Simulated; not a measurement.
A structure of Ti(N,C) alloy cell Ti2CN (rock salt start) off equilibrium:

```yaml
crystal:
  lattice:
    - [0.00014, 4.29229, 4.29260]
    - [4.29229, 0.00014, 4.29260]
    - [4.29243, 4.29243, 0.00000]
  atoms:
    - { symbol: Ti, position: [0.00002, 0.00002, 0.99998] }
    - { symbol: Ti, position: [0.99998, 0.99998, 0.50002] }
    - { symbol: Ti, position: [0.00000, 0.50000, 0.99859] }
    - { symbol: Ti, position: [0.00000, 0.50000, 0.49837] }
    - { symbol: Ti, position: [0.50000, 0.00000, 0.00163] }
    - { symbol: Ti, position: [0.50000, 0.00000, 0.50141] }
    - { symbol: Ti, position: [0.50002, 0.50002, 0.99998] }
    - { symbol: Ti, position: [0.49998, 0.49998, 0.50002] }
    - { symbol: N, position: [0.25000, 0.25000, 0.25000] }
    - { symbol: C, position: [0.25000, 0.25000, 0.75000] }
    - { symbol: C, position: [0.25000, 0.75000, 0.25000] }
    - { symbol: N, position: [0.25000, 0.75000, 0.75000] }
    - { symbol: N, position: [0.75000, 0.25000, 0.25000] }
    - { symbol: C, position: [0.75000, 0.25000, 0.75000] }
    - { symbol: N, position: [0.75000, 0.75000, 0.25000] }
    - { symbol: C, position: [0.75000, 0.75000, 0.75000] }
```

Computed with PBE (plane waves to 420 eV, PAW). Spin–orbit coupling is left out; the runs are not spin-polarised. Its k-point mesh 5×5×5, Fermi–Dirac width 0.05 eV.

Q: What forces act on the atoms (eV/Å, in the order given), and what is the pressure?

A: 
```json
[
 {"atom": "Ti1", "Fx": "0.000", "Fy": "0.000", "Fz": "0.197"},
 {"atom": "Ti2", "Fx": "0.000", "Fy": "0.000", "Fz": "-0.197"},
 {"atom": "Ti3", "Fx": "-0.220", "Fy": "-0.220", "Fz": "0.000"},
 {"atom": "Ti4", "Fx": "0.176", "Fy": "0.176", "Fz": "0.000"},
 {"atom": "Ti5", "Fx": "-0.176", "Fy": "-0.176", "Fz": "0.000"},
 {"atom": "Ti6", "Fx": "0.220", "Fy": "0.220", "Fz": "0.000"},
 {"atom": "Ti7", "Fx": "0.000", "Fy": "0.000", "Fz": "0.197"},
 {"atom": "Ti8", "Fx": "0.000", "Fy": "0.000", "Fz": "-0.197"},
 {"atom": "N9", "Fx": "0.000", "Fy": "0.000", "Fz": "0.000"},
 {"atom": "C10", "Fx": "0.000", "Fy": "0.000", "Fz": "0.000"},
 {"atom": "C11", "Fx": "0.000", "Fy": "0.000", "Fz": "0.000"},
 {"atom": "N12", "Fx": "0.000", "Fy": "0.000", "Fz": "0.000"},
 {"atom": "N13", "Fx": "0.000", "Fy": "0.000", "Fz": "0.000"},
 {"atom": "C14", "Fx": "0.000", "Fy": "0.000", "Fz": "0.000"},
 {"atom": "N15", "Fx": "0.000", "Fy": "0.000", "Fz": "0.000"},
 {"atom": "C16", "Fx": "0.000", "Fy": "0.000", "Fz": "0.000"}
]
```

Pressure: -0.79 GPa.
